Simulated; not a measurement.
Step 3 of the relaxation of Mn on the Al site in zinc-blende AlN, charge 0: positions (Å) and forces (eV/Å). Computed with PBE, PAW (plane waves to 420 eV). 2×2×2 shifted k-points, spin-polarised from a moment of 4 μB. The relaxation began from the geometry relaxed at the charge before, with small random moves. Other starts of this defect can end lower.

```
64
Lattice="8.8062 0.0000 0.0000 0.0000 0.0000 -8.8062 0.0000 8.8062 0.0000" Properties=species:S:1:pos:R:3:forces:R:3 pbc="T T T"
Mn    -0.0424     0.0098    -0.0105    1.0054   -0.4143    0.4442
Al    -0.0013     2.2015    -2.1638    0.0607   -0.0017   -0.1819
Al     2.2465     2.2491    -0.0344   -0.0317   -0.0313   -0.0196
Al     2.2112    -0.0081    -2.1730   -0.0578   -0.0139   -0.0902
N      1.1058     3.3218    -1.1107    0.0209    0.0301    0.0002
N      1.0934     1.0908    -3.2769   -0.0666   -0.0026    0.0487
N      3.3206     1.1108    -1.1093    0.0347   -0.0022   -0.0328
N      3.3033     3.2997    -3.3076    0.0123    0.0289   -0.0026
Al    -0.0003     4.4036    -0.0002    0.0072    0.0094   -0.0288
Al     0.0071     6.5925    -2.1749    0.0187    0.0849   -0.1048
Al     2.2374     6.5692     0.0271    0.0024    0.0301   -0.0399
Al     2.2059     4.4117    -2.2149   -0.0489    0.0285   -0.0139
N      1.1721     7.6265    -1.0706   -0.3175    0.3514   -0.2456
N      1.0968     5.5096    -3.3110    0.0176   -0.0053   -0.0263
N      3.3163     5.4898    -1.1064    0.0204   -0.0549    0.0060
N      3.2950     7.7083    -3.3088    0.0065   -0.0394   -0.0386
Al    -0.0019     0.0008    -4.4066    0.0135   -0.0129    0.0032
Al     0.0099     2.2185    -6.6323    0.0064   -0.1534    0.0674
Al     2.1938     2.1962    -4.3953   -0.0277   -0.0698    0.0385
Al     2.2103     0.0165    -6.6423   -0.0889   -0.0175    0.1179
N      1.0986     3.3000    -5.4967    0.0119    0.0040   -0.0011
N      1.1818     1.2035    -7.7493   -0.5226   -0.5999    0.3752
N      3.2984     1.1005    -5.4999   -0.0110    0.0331    0.0064
N      3.3169     3.3197    -7.7002    0.0572    0.0567   -0.0102
Al    -0.0023     4.4024    -4.4046    0.0177    0.0074    0.0430
Al    -0.0134     6.5992    -6.6467    0.0368    0.0997    0.1353
Al     2.1905     6.6141    -4.4178   -0.0460    0.0742    0.0013
Al     2.2052     4.3982    -6.5950   -0.0263   -0.0211    0.0126
N      1.0867     7.7188    -5.5392    0.0043   -0.0137   -0.0799
N      1.1076     5.4871    -7.7007   -0.0310   -0.0010    0.0089
N      3.3012     5.5078    -5.4994    0.0016   -0.0346   -0.0181
N      3.3215     7.7010    -7.7022   -0.0328   -0.0157    0.0312
Al     4.4014     0.0020    -0.0019   -0.0135   -0.0013   -0.0219
Al     4.4137     2.2066    -2.2112    0.0094   -0.0752   -0.0166
Al     6.5682     2.2387     0.0438   -0.0170   -0.0096   -0.0656
Al     6.5984    -0.0046    -2.1671    0.0038   -0.0397   -0.1824
N      5.4967     3.3102    -1.1036    0.0275   -0.0001    0.0163
N      5.5192     1.0951    -3.2992    0.0144    0.0457   -0.0150
N      7.6524     1.1354    -1.0148   -0.3678    0.4814   -1.0101
N      7.7085     3.2854    -3.2990   -0.0159   -0.0009   -0.0016
Al     4.4044     4.4020    -0.0013   -0.0136    0.0086    0.0065
Al     4.3927     6.5976    -2.2134   -0.0269    0.0837   -0.0381
Al     6.5535     6.5575    -0.0429    0.0283    0.0261   -0.0178
Al     6.6016     4.3937    -2.2106    0.0378   -0.0206   -0.0183
N      5.4824     7.6993    -1.1096   -0.0862   -0.0606   -0.0502
N      5.5070     5.5042    -3.3082   -0.0033   -0.0273    0.0062
N      7.6986     5.4862    -1.1082   -0.0389   -0.0890   -0.0513
N      7.7140     7.7122    -3.2774    0.0136    0.0279    0.0276
Al     4.4058     0.0003    -4.4031   -0.0184   -0.0111    0.0186
Al     4.3952     2.2102    -6.5963   -0.0352   -0.0716    0.0281
Al     6.6152     2.1903    -4.4133    0.0176   -0.0528   -0.0111
Al     6.5881    -0.0029    -6.6369    0.1116   -0.0246    0.1001
N      5.5066     3.3004    -5.4979    0.0132    0.0084   -0.0104
N      5.4841     1.1082    -7.7002   -0.0828    0.0535    0.0413
N      7.7138     1.0902    -5.5365    0.0045    0.0337   -0.0057
N      7.6987     3.3214    -7.6982   -0.0114    0.0659    0.0194
Al     4.4029     4.4033    -4.4051    0.0031    0.0066    0.0247
Al     4.4089     6.5998    -6.5977    0.0163    0.0792    0.0170
Al     6.6121     6.6119    -4.3963    0.0194    0.0684    0.0262
Al     6.5983     4.4107    -6.5975    0.0255    0.0269    0.0261
N      5.5104     7.7073    -5.5027    0.0176   -0.0197    0.0086
N      5.4898     5.4912    -7.7016   -0.0305   -0.0587   -0.0149
N      7.7049     5.5134    -5.5062   -0.0050   -0.0037    0.0026
N      7.6107     7.6410    -7.7801    0.3550    0.2176    0.7562
```

The cell's energy here lies 0.15 eV above the relaxed end, reached after 7 steps.
